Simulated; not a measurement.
Consider LiH in the rock salt structure (space group Fm-3m, No. 225; a = 4.0075 Å). Axes: x, y, z lie along the cube axes.

The values are results of PBE (PAW; 420 eV plane waves; no SOC), earlier PAW set, not measurements.

For the base:

The pressure is 0.00 GPa and the valley order is X along ⟨100⟩ 2.98 eV.

Modification: strain tensor (xx, yy, zz, yz, xz, xy) = (−1.61, −1.77, +1.41, +0.62, +0.06, −0.91) %, atoms relaxed at fixed cell.

### Question
How does this affect the pressure?

### Answer
The pressure (mean of the normal stresses, compression positive) goes from zero to 0.82 GPa.

### Question
How does this affect the valley order?

### Answer
The valley order (the lowest conduction-band minima on the path, energy above the VBM, named in the base's zone) changes from X along ⟨100⟩ 2.98 eV to X along [001] 2.60 eV; X along [100] 3.01 eV; X along [010] 3.03 eV.

The levels and masses belong to the bands next to the band gap. Stability against distortions was not tested.
